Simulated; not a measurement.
# LaI3, pressure series

Start from LaI$_{3}$ (space group Cmcm, No. 63; a = 4.398 Å, b = 13.843 Å, c = 9.988 Å; a cell from a computed database, its experimental status unchecked; layered, stacked along the Cartesian x axis).

Cell and atoms are relaxed at each pressure.

Computed with Kohn–Sham DFT with the PBE-D3(BJ) functional, run with PAW and 420 eV plane waves, no spin-orbit coupling.

| pressure (GPa) | volume per atom (Å³/atom) |
|---|---|
| 0 | 38.009 |
| 0.9 | ? |
| 2.1 | 34.969 |
| 4.5 | 32.891 |
| 9 | 30.337 |
| 15 | 28.084 |
| 22.5 | 26.086 |

Problem. Fit the third-order Birch–Murnaghan form P(V) = (3B₀/2)[(V₀/V)^(7/3) − (V₀/V)^(5/3)]·[1 + (3/4)(B₀′ − 4)((V₀/V)^(2/3) − 1)] (squares taken in P) to the rows shown and predict the withheld row.

Solution. Least squares on the printed values gives V₀ = 37.832 Å³/atom, B₀ = 22.7 GPa, B₀′ = 5.3; this predicts 36.491 Å³/atom, and the run gives 36.451 Å³/atom, 0.040 lower.

Load acts through the strain it causes; cell and atoms are relaxed under it. Stability against distortions was not tested. Competing high-pressure phases were not computed. All final runs are without spin polarisation.
